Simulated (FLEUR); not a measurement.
Worked example: self-consistent single point of Cu3N (Pm-3m, 4 atoms in the cell) in FLEUR.

Computed with FLEUR with PBE+U, all-electron FLAPW (FLEUR), scalar-relativistic valence.

```yaml
crystal:
  lattice:
    - [3.74986, 0.00000, 0.00000]
    - [0.00000, 3.74986, 0.00000]
    - [0.00000, 0.00000, 3.74986]
  atoms:
    - { symbol: Cu, position: [0.00000, 0.00000, 0.50000] }
    - { symbol: Cu, position: [0.50000, 0.00000, 0.00000] }
    - { symbol: Cu, position: [0.00000, 0.50000, 0.00000] }
    - { symbol: N, position: [0.00000, 0.00000, 0.00000] }
```

Reference input (self-consistent single point, DFT, PBE, all-electron FLAPW (FLEUR), scalar-relativistic valence): Kmax = 4.7 1/bohr; GmaxXC = 16.4 1/bohr; xcFunctional = pbe; jspins = 1; l_soc = F; mode = hist; fermiSmearingEnergy = 0.00499791 Htr; mesh (inpgen div1-3) = 6 6 6; inpgen gamma flag = true; Gmax = 16.4 1/bohr; numbands = 0; maxIterBroyd = 15. This run's input differs from it in these lines:

```diff
@@ -61,2 +61,3 @@
          <energyParameters s="4" p="4" d="3" f="4"/>
+         <ldaU l="2" U="2.0" J="0.0" l_amf="F"/>
       </species>
```

Output, abridged:

```
 Iteration:     1   Distance:      38.39708094 me/bohr^3
 Iteration:     2   Distance:      25.10924075 me/bohr^3
 Iteration:     3   Distance:      20.40804206 me/bohr^3
 Iteration:     4   Distance:      11.37804503 me/bohr^3
 Iteration:     5   Distance:       7.38815707 me/bohr^3
   [... 9 lines left out ...]
 Iteration:    15   Distance:       0.00013057 me/bohr^3
 Iteration:    16   Distance:       0.00003781 me/bohr^3
 Iteration:    17   Distance:       0.00002907 me/bohr^3
 Iteration:    18   Distance:       0.00000875 me/bohr^3
 Run finished successfully
 Stop message:
   Structural relaxation: Done

[file out, last iteration]
             iter=     19
[...]
          total density-effective poten   -7.9754841533E+03
          total charge density-energy d   -2.0988448215E+02
 spin #  1
n-matrix for atom #   1
V-matrix for atom #   1
 using the atomic limit of LDA+U
 -0.91591923263185659
 Updated energy parameters for spin:           1
[...]
 fermi energy and band-weighting factors:

[...]
FERMIE:
          first approx. to ef    (T=0)  :   0.245251 htr   (energy of the highest occ. eigenvalue)
          number of occ. states  (T=0)  :        380
          first approx. to seigv (T=0)  :   3.411116 htr
          sum of weights of occ. states :  19.000000
          sum of semicore charge        :   0.000000 e
FERHIS:  Fermi-Energy by histogram:
   [... lines left out ...]
          bandgap                     :   0.006957 htr
          charge neutrality (T=0)     :   0.000000    (zero if the highest occ. eigenvalue is "entirely" occupied)
     EF_NEWTON:  Adjust Fermi-Energy by Newton-Method.
 Direct bandgap for spin            1 :    3.0376917889804539E-002  Htr
 ---->    free energy=                     -5019.7255211636 htr
   [... lines left out ...]
      extrapolation for T->0
 ---->    total electron energy=           -5019.7251844870 htr
 ***** TOTAL FORCES ON ATOMS *****
 TOTAL FORCE FOR ATOM TYPE=  1  X=  0.000   Y=  0.000   Z=  3.543
                       FX_TOT= 0.000000 FY_TOT= 0.000000 FZ_TOT= 0.000000
 TOTAL FORCE FOR ATOM TYPE=  2  X=  0.000   Y=  0.000   Z=  0.000
                       FX_TOT= 0.000000 FY_TOT= 0.000000 FZ_TOT= 0.000000
 Structural relaxation: Done
```

The run converged in 18 iterations. FLEUR gives forces in its relaxation mode, with a further iteration, so its stop message speaks of a relaxation. 

The starting cell comes from a database of computed structures (which also holds hypothetical and non-ambient phases and stackings), without a prior relaxation at this level. Its lattice was rescaled by a random factor within 2.5 % of one. Spin polarisation is off. The U value is a test value, and with U on an open shell several self-consistent states can exist. Values depend on the basis (sphere radii, cutoffs, local orbitals), which need not be converged. No gap is read from this output. The log's line on a gap gives a spacing of levels on this mesh, which the program prints for metals too.

Cost on one core of a shared machine: roughly 80 s.
